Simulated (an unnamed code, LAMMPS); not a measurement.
Si lens of 41 atoms, radius 0.80 nm, coherent in Ge, 6x6x6 cubic cells at the host's lattice parameter

Cell 34.56 × 34.56 × 34.56 Å, Si41Ge1687, 1728 atoms. Prepared with Tersoff's 1989 multicomponent potential (SiCGe.tersoff) in LAMMPS: minimisation. The cell was held fixed throughout, so only atomic positions could change. It is nearly free of stress in PBE (pressure -0.2 GPa) but stretched for the Tersoff potential (-3.9 GPa).

That structure was relaxed on with PBE, support functions at accuracy medium on the grid of 370 eV (unnamed code). Basis: localised support functions (accuracy medium) on a full density matrix. k-points: zone centre alone; occupations: Fermi-Dirac, 0.010 eV; spin polarisation not allowed. No spin-orbit coupling.

**Question.** What does DFT change in the classical structure?

**Answer.** The energy falls by 0.6 meV an atom over 3 steps; atoms move by 0.011 Å root mean square, 0.04 Å at most.
| quantity | classical minimum | after DFT steps |
|---|---|---|
| 4-fold atoms (%) | 100.0 | 100.0 |
| spread of bond angles (°) | 0.4 | 0.5 |
| energy over the crystals, with Ge at this cell's lattice parameter, each by its own level (eV/atom) | 0.003 | 0.002 |
